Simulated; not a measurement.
MnAu in the CsCl type structure (space group Pm-3m, No. 221; ferromagnetic; a cell from a computed database, its experimental status unchecked)

MnAu is modelled in the cubic space group Pm-3m (No. 221), the CsCl type structure, Pearson symbol cP2. Cell: a = 3.156 Å, b = 3.156 Å, c = 3.156 Å, α = 90.00°, β = 90.00°, γ = 90.00°. Mn on 1b is surrounded by 8 Au at 2.734 Å and 6 Mn at 3.156 Å. Au on 1a sees 8 Mn at 2.734 Å and 6 Au at 3.156 Å. (Neighbours: up to the widest gap in distance over summed covalent radii, below 1.35, at either atom.)

Computed with PBEsol, no SOC. k-mesh 15×15×15 (Γ-centred); smearing 0.05 eV (Fermi–Dirac).

The volume per atom is 15.72 Å³, the density is 13.30 g/cm³ and the band gap is zero. The magnetic state comes out as ferromagnetic and the total energy is -8437.832 eV/atom (σ→0; compares only within this code and set-up).

The magnetic state is the one reached from the starting moments; the real material's order can differ, and small cells can't hold many antiferromagnetic ones. No phonon test of stability was made.
